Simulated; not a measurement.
PbI2: response to strain

The reference is PbI2 in the CdI2 type structure (space group P-3m1, No. 164; a = 4.560 Å, c = 7.054 Å). Axes: x lies along a and z along c of the hexagonal cell.

Strains are applied to the cell and any free atomic positions relax; under biaxial strain the out-of-plane vector relaxes too.

Level of theory: Kohn–Sham DFT with the r2SCAN+rVV10 functional, run with PAW and 500 eV plane waves, spin-orbit coupling left out.

Computed cases, in order: biaxial strain −0.64 %, plane normal [001], relaxed out of plane; the unstrained base; biaxial strain +3.91 %, plane normal [001], relaxed out of plane; biaxial strain +4.47 %, plane normal [001], relaxed out of plane.

Q: Between which two neighbouring cases does the gap turn between direct and indirect?

A: Between the unstrained base (2.58 eV, direct at A) and biaxial strain +3.91 %, plane normal [001], relaxed out of plane (2.39 eV, indirect, H → A). The whole series: biaxial strain −0.64 %, plane normal [001], relaxed out of plane: 2.59 eV, direct at A; the unstrained base: 2.58 eV, direct at A; biaxial strain +3.91 %, plane normal [001], relaxed out of plane: 2.39 eV, indirect, H → A; biaxial strain +4.47 %, plane normal [001], relaxed out of plane: 2.35 eV, indirect, H → A.

Spin-orbit coupling, missing from the scalar runs, can matter with I and Pb. No phonon test of stability was made.
